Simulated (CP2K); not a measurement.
Input and output of a self-consistent single point for a (001) slab of SrO (cut from a parent of space group no. 225; 4 atoms in the cell) (CP2K).

Method: PBEsol, GPW, DZVP-MOLOPT-SR-GTH basis, GTH-PBE potentials (GTH_POTENTIALS) run with CP2K.

The change in words: vacuum of 6 angstrom (first run: 14 Å); SURFACE_DIPOLE_CORRECTION: default → T. Reference geometry:
```
CELL_PARAMETERS angstrom
      3.63043     0.00000     0.00000
     -3.63043     3.63043     0.00000
      0.00000     0.00000    16.56719
ATOMIC_POSITIONS crystal
  O  0.00000 0.50000 0.57748
  O  0.00000 0.00000 0.42252
  Sr 0.00000 0.00000 0.57748
  Sr 0.00000 0.50000 0.42252
```

Reference input (self-consistent single point, DFT PBEsol, GPW, DZVP-MOLOPT-SR-GTH basis, GTH-PBE potentials (GTH_POTENTIALS)): CUTOFF = 500 Ry; REL_CUTOFF = 60 Ry; SMEAR/METHOD = FERMI_DIRAC; ELECTRONIC_TEMPERATURE = 580.23 K; KPOINTS/SCHEME = MONKHORST-PACK 4 4 1; GAMMA_CENTERED = T; XC_FUNCTIONAL = PBE:PBESOL; O/BASIS_SET = DZVP-MOLOPT-SR-GTH-q6; O/POTENTIAL = GTH-PBE-q6; Sr/BASIS_SET = DZVP-MOLOPT-SR-GTH-q10; Sr/POTENTIAL = GTH-PBE-q10; METHOD = GPW. This run's input differs from it in these lines:

```diff
@@ -11,2 +11,4 @@
     POTENTIAL_FILE_NAME GTH_POTENTIALS
+    SURFACE_DIPOLE_CORRECTION T
+    SURF_DIP_DIR Z
     &QS
@@ -66,3 +68,3 @@
     &CELL
-      ABC 3.63042800 5.13420051 16.56718700
+      ABC 3.63042800 5.13420051 8.56718500
       ALPHA_BETA_GAMMA 90.00000000 90.00000000 135.00000000
@@ -72,6 +74,6 @@
       SCALED
-      O        0.00000000     0.50000000     0.57747800
-      O        0.00000000     0.00000000     0.42252200
-      Sr       0.00000000     0.00000000     0.57747800
-      Sr       0.00000000     0.50000000     0.42252200
+      O        1.00000000     0.50000000     0.64982700
+      O        0.00000000     0.00000000     0.35017300
+      Sr       0.00000000     0.00000000     0.64982700
+      Sr       1.00000000     0.50000000     0.35017300
     &END COORD
```

Output (repeated stretches shortened):

```
 SCF WAVEFUNCTION OPTIMIZATION

  Step     Update method      Time    Convergence         Total energy    Change

 *******************************************************************************
 *   ___                                                                       *
 *  /   \                                                                      *
 * [ABORT]                                                                     *
 *  \___/       Dipole correction needs more vacuum space above the surface    *
 *    |                                                                        *
   [... lines left out ...]
 * / \                                                    surface_dipole.F:207 *
 *******************************************************************************

 ===== Routine Calling Stack =====

            9 calc_dipsurf_potential
            8 qs_ks_build_kohn_sham_matrix
            7 rebuild_ks_matrix
            6 qs_ks_update_qs_env
            5 scf_env_do_scf_inner_loop
            4 scf_env_do_scf
            3 qs_energies
            2 qs_forces
            1 CP2K
Abort(1) on node 0 (rank 0 in comm 0): application called MPI_Abort(MPI_COMM_WORLD, 1) - process 0
```

The program stopped with an error. 

The starting cell has typed, rounded lattice constants, without a prior relaxation at this level. The slab is cut from that crystal, and its faces are unrelaxed. Its lattice was rescaled by up to half a per cent. Values carry the incompleteness of an atom-centred basis. The potentials were made for another functional than the one used.
